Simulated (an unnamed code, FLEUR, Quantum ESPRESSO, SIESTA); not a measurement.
## Mo4C3 (R-3m, 7 atoms in the cell) computed with different codes at matched settings

Self-consistent single point.

```yaml
crystal:
  lattice:
    - [1.54849, 0.89402, 9.71446]
    - [-1.54849, 0.89402, 9.71446]
    - [0.00000, -1.78804, 9.71446]
  atoms:
    - { symbol: Mo, position: [0.87823, 0.87823, 0.87823] }
    - { symbol: Mo, position: [0.12177, 0.12177, 0.12177] }
    - { symbol: Mo, position: [0.37539, 0.37539, 0.37539] }
    - { symbol: Mo, position: [0.62461, 0.62461, 0.62461] }
    - { symbol: C, position: [0.25602, 0.25602, 0.25602] }
    - { symbol: C, position: [0.74398, 0.74398, 0.74398] }
    - { symbol: C, position: [0.50000, 0.50000, 0.50000] }
```

All programs got the same cell, k-point mesh and kind of occupations (in the unnamed code's words: kpoints.mp_grid.grid = 6 6 6; scf.occupations.method = gaussian; scf.occupations.width = 0.272 eV); potentials, basis and cutoffs are each program's usual ones.

```csv
code,model,pressure (GPa),largest force (eV/Å),k-points,cutoff
unnamed code,"PBEsol, PAW files made with PBE",-9.39,0.124,32,default
Quantum ESPRESSO,"PBEsol, GBRV 1.5 ultrasoft (PBESOL) pseudopotentials",-9.89,0.145,32,40 Ry
FLEUR,"PBEsol, all-electron FLAPW (FLEUR), scalar-relativistic valence",–,0.131,32,Kmax 4.7 1/bohr
SIESTA,"GGA PBEsol, numerical atomic orbitals DZP, PseudoDojo PBEsol standard norm-conserving potentials (rewritten from UPF to PSML)",-5.43,0.262,132,grid 300 Ry
```

Size of the force on each atom (eV/Å): Sizes of forces hide their directions.

```
code                Mo1    Mo2    Mo3    Mo4     C5     C6     C7
----------------  -----  -----  -----  -----  -----  -----  -----
unnamed           0.092  0.092  0.124  0.124  0.087  0.087  0.000
Quantum ESPRESSO  0.100  0.100  0.145  0.145  0.087  0.087  0.000
FLEUR             0.088  0.088  0.131  0.131  0.095  0.095  0.000
SIESTA            0.041  0.041  0.262  0.262  0.040  0.040  0.000
```

A dash marks a value that a program does not give, or that is left out as unsure.

The spread over the programs that give each value: pressure within 4.46 GPa; largest force within 0.138 eV/Å.

The starting cell comes from a database of computed structures (which also holds hypothetical and non-ambient phases and stackings), without a prior relaxation at this level. On the unnamed code's run: Spin polarisation is off. In the base run, with a pressure of about -9 GPa the cell is away from its equilibrium volume at this level. Without a gap this mesh is coarse (it stands for a supercell whose shortest vector is 19 Å).

Task: Why do the programs differ, and what cannot be compared?

Result: Differences of this kind can come from the potentials, where these differ, and from what each basis and cutoff leave unconverged. The zero of total energies and Fermi levels follows the potentials and each program's conventions, so they are not compared here. SIESTA uses small atom-centred bases, whose incompleteness enters pressures, forces and empty levels differently from a plane-wave cutoff. FLEUR treats all electrons, but the usual bases taken here (sphere radii, linearisation, local orbitals, empty states) were not tested for convergence, so the values are no reference for the others. The unnamed code's pressure is given at a fixed set of plane waves, as the other plane-wave codes print theirs; with its correction for the finite basis it is -9.26 GPa. The programs reduce the same mesh by symmetry to different extents, which changes the work and not the result. In the pressure, SIESTA (by 4.21) lies more than 1 GPa from the median of the plane-wave programs. In the force vectors, SIESTA (by 0.396) lies more than 0.08 eV/Å from the median of the plane-wave programs.

The shared mesh is coarse (it stands for a supercell whose shortest vector is 19 Å), so the values are not converged in it.

Left out of this page: ABINIT and GPAW (stopped by limits of time or memory); Elk (not drawn, or without a comparable value).

The unnamed code is a first-principles code.

Keys are those of the unnamed code.
